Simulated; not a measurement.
## Stackings of MoTe2 on TaSe2

Shifts are of the upper layer in fractions of its own cell; each row is held in its registry by symmetry or ends near it. The vacuum step is the top level less the bottom one. Sheets (TaSe2 trigonal-prismatic (1H); MoTe2 trigonal-prismatic (1H); layers strained to one cell).

Computed with PBE+D3(BJ) (plane waves to 420 eV, PAW). No spin–orbit coupling; the runs are not spin-polarised; with elements this heavy it can move edges by tenths of an eV. A dipole correction is on.

```csv
registry and contact,space group,spacing (Å),energy over the lowest (meV/Å²),vacuum step (eV)
"antiparallel, no shift; facing atoms over hollows or bridges",P3m1,3.07,0.7,-0.72
"antiparallel, shifted by (2/3,1/3); facing atoms over hollows or bridges",P3m1,3.05,2.5,-0.80
"parallel, no shift; facing Te atop Se",P3m1,3.70,14.3,-0.75
"parallel, shifted by (1/3,2/3); facing atoms over hollows or bridges",P3m1,3.02,0.0,-0.74
"parallel, shifted by (2/3,1/3); facing atoms over hollows or bridges",P3m1,3.09,…,-0.72
```

Question: Some entries are withheld; supply them.

Answer: 
- parallel, shifted by (2/3,1/3); facing atoms over hollows or bridges, energy over the lowest (meV/Å²): 1.8
